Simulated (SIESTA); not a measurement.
## Short convergence ladders for the (001) slab of MnO (cut from a parent of space group no. 225; 8 atoms in the cell)

```yaml
crystal:
  lattice:
    - [3.12386, 0.00000, 0.00000]
    - [-3.12386, 3.12386, 0.00000]
    - [0.00000, 0.00000, 20.62670]
  atoms:
    - { symbol: Mn, position: [0.00000, 0.00000, 0.44645], spin: 4.0 }
    - { symbol: Mn, position: [0.00000, 0.50000, 0.33937], spin: 4.0 }
    - { symbol: Mn, position: [0.00000, 0.00000, 0.66063], spin: 4.0 }
    - { symbol: Mn, position: [0.00000, 0.50000, 0.55354], spin: 4.0 }
    - { symbol: O, position: [0.00000, 0.50000, 0.44645] }
    - { symbol: O, position: [0.00000, 0.00000, 0.33937] }
    - { symbol: O, position: [0.00000, 0.50000, 0.66063] }
    - { symbol: O, position: [0.00000, 0.00000, 0.55354] }
```
(The spins are starting values, not results.)

Base method: GGA PBE+U, numerical atomic orbitals DZP, PseudoDojo PBE standard norm-conserving potentials (rewritten from UPF to PSML) run with SIESTA.

Base settings: XC.functional = GGA; XC.authors = PBE; potentials = PseudoDojo PBE standard; PAO.BasisSize = DZP; PAO.EnergyShift = 0.01 Ry; MeshCutoff = 300 Ry; kgrid.MonkhorstPack = 5 5 1; OccupationFunction = FD; ElectronicTemperature = 10 meV; Spin = polarized; U = 3.9 eV on Mn 3d.

Core times come from one kind of shared machine, to one figure; runs under 30 s give none.

**The vacuum**

The mesh stays at the base's, so the ladder's end is converged at best in this setting alone.

Only quantities that move along the ladder and can be compared are tabulated; forces are left out, as grid noise moves with the cell.

```tsv
vacuum between outermost atoms (Å)	free energy less the last step's (meV/atom)	gap on the mesh (eV)	core time / last (rough)
3.0	-85.04	0.109	1
5.0	-3.12	0.105	1
7.0	0.00	0.454	1
14.0	-0.08	0.455	1
30.0	0.00	0.455	1
```

Smallest vacuum between outermost atoms (Å) that holds the free energy within 5 meV/atom of the last step, with all finer ones: 5.0; the step before is off by 85 meV/atom.

Smallest vacuum between outermost atoms (Å) that holds the gap on the mesh within 0.01 eV of the last step, with all finer ones: 7.0; the step before is off by 0.35 eV.

**The cutoff of the real-space grid**

The mesh stays at the base's, so the ladder's end is converged at best in this setting alone.

Only quantities that move along the ladder and can be compared are tabulated.

| MeshCutoff | free energy less the last step's (meV/atom) | largest difference of a force vector from the last step's (eV/Å) | core time / last (rough) |
|---|---|---|---|
| 150 Ry (181 Ry used) | -5.03 | 0.019 | 0.3 |
| 210 Ry (260 Ry used) | -1.34 | 0.016 | 0.4 |
| 300 Ry (363 Ry used) | -0.21 | 0.006 | 0.5 |
| 360 Ry (408 Ry used) | -0.06 | 0.007 | 0.7 |
| 600 Ry (663 Ry used) | 0.00 | 0.000 | 1 |

Coarsest MeshCutoff that holds the free energy within 0.5 meV/atom of the last step, with all finer ones: 300 Ry (363 Ry used); the step before is off by 1.3 meV/atom.

Coarsest MeshCutoff that holds the forces within 0.01 eV/Å: not settled: the last two steps still differ by 0.007 eV/Å, over half the tolerance, so the ladder does not show it.

On the base run: the starting cell has typed, rounded lattice constants, without a prior relaxation at this level. The slab is cut from that crystal, and its faces are unrelaxed. Its lattice was rescaled by up to half a per cent. The slab is ferromagnetic (20 μB per cell), as typed at the start, whereas bulk MnO is an antiferromagnet; other orders were not searched systematically, and the gap holds for the ferromagnetic state only. With U or open f shells several self-consistent states can exist. Values carry the incompleteness of an atom-centred basis. Another mesh or the band path of this cell gives a smaller gap, so this value is not converged in the mesh.
